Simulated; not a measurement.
Base system: HgS in the zinc blende structure (space group F-43m, No. 216; a = 5.992 Å). Axes: x, y, z lie along the cube axes.

(Cell as relaxed with PBE.)

Levels (PAW): PBE (420 eV, no SOC); PBEsol (420 eV, no SOC).

Each level relaxes its own structure.

```tsv
base	PBE	PBEsol
volume per atom	26.89 Å³	25.36 Å³
lattice parameter a	5.992 Å	5.876 Å
band gap	zero	zero
```

One thing is altered: uniaxial strain ε_xx = −0.13 %, all other strain components held at zero; the atoms relax in the strained cell.

| quantity | PBE | PBEsol |
|---|---|---|
| band gap | zero | (withheld) |
| energy relative to the base (free energy F) | 0.0 meV/atom | (withheld) |
| shortest interatomic distance | 2.593 Å | (withheld) |

**Question.** What does PBEsol give?

**Answer.** 
- band gap, PBEsol: zero
- energy relative to the base (free energy F), PBEsol: 0.0 meV/atom
- shortest interatomic distance, PBEsol: 2.543 Å

PBE's shortest interatomic distance lies 0.050 Å above PBEsol's (2.0 %); the two agree on the band gap and energy relative to the base. Neither level is exact; PBEsol is the comparison here, not a measurement.

With Hg present, leaving out spin-orbit coupling can change the band edges. Stability against distortions was not tested. The final runs are not spin-polarised. A zero or small gap of HgS can be the functional's error rather than a property of the material.
